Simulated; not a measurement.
## ZnS: response to strain

The reference is ZnS in the zinc blende structure (space group F-43m, No. 216; a = 5.4434 Å). Axes: x, y, z lie along the cube axes.

Strains are applied to the cell and any free atomic positions relax; under biaxial strain the out-of-plane vector relaxes too.

Level of theory: Kohn–Sham DFT with the PBE functional, run with PAW and 420 eV plane waves, without spin-orbit coupling.

Notes on the quantities. pressure: mean of the normal stresses, compression positive; energy relative to the base: free energy F.

| case | band gap | pressure | energy relative to the base | shortest interatomic distance | electron mass |
|---|---|---|---|---|---|
| base | 2.02 eV | 0.01 GPa | 0 meV/atom | 2.357 Å | 0.17 mₑ (at Γ) |
| biaxial strain −2.50 %, plane normal [001], relaxed out of plane | 2.03 eV | 1.59 GPa | +7.3 meV/atom | 2.341 Å | 0.17 mₑ (at Γ) |
| biaxial strain +3.39 %, plane normal [001], relaxed out of plane | 1.74 eV | -1.81 GPa | +12 meV/atom | 2.380 Å | 0.16 mₑ (at Γ) |
| uniaxial strain ε_yy = −1.70 % | 2.05 eV | 1.24 GPa | +1.8 meV/atom | 2.344 Å | 0.17 mₑ (at Γ) |
| uniaxial strain ε_zz = +0.57 % | (withheld) | (withheld) | +0.2 meV/atom | (withheld) | 0.17 mₑ (at Γ) |

Question: Complete the table.

Answer: 
- uniaxial strain ε_zz = +0.57 %, band gap: 1.98 eV
- uniaxial strain ε_zz = +0.57 %, pressure: -0.39 GPa
- uniaxial strain ε_zz = +0.57 %, shortest interatomic distance: 2.362 Å

Effective masses come from finite differences of ±0.01 Å⁻¹. Whether these cells are dynamically stable was not tested.
